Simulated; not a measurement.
Defect calculation: B interstitial in fcc Pd

Method: PBE, PAW (plane waves to 420 eV). Details: 32-site cell; 6×6×6 shifted k-points; start: void with 6Pd nearest; not converged in cell size; the relaxation kept the symmetry of the starting site.

Neighbours after relaxation, in Å: of the B atom: Pd 2.05, Pd 2.05, Pd 2.05, Pd 2.05, Pd 2.05, Pd 2.05.

Formation energies E_f are those of the neutral cell. Chemical conditions: host crystal and elements as references (Δμ(B) = 0.00 eV; B taken from its element, since no compound that bounds it was computed at this level; only phases computed here count, gases as isolated molecules at 0 K). Reference phases: B: alpha boron.

The name describes the start; the neighbours show where the atoms ended.

```
charge         moment (μB)  point group  largest move off a lattice site (Å)  E_f, host crystal and elements as references (eV)
------  ------------------  -----------  -----------------------------------  -------------------------------------------------
0       not spin-polarised           Oh                                 0.08                                              -1.11
```

Point groups are those of the whole cell at tolerances of 0.03 and 0.1 Å ("near" where only the looser one holds); none is given for unsettled states.

No other site or start that was run ended lower by more than 0.1 eV.
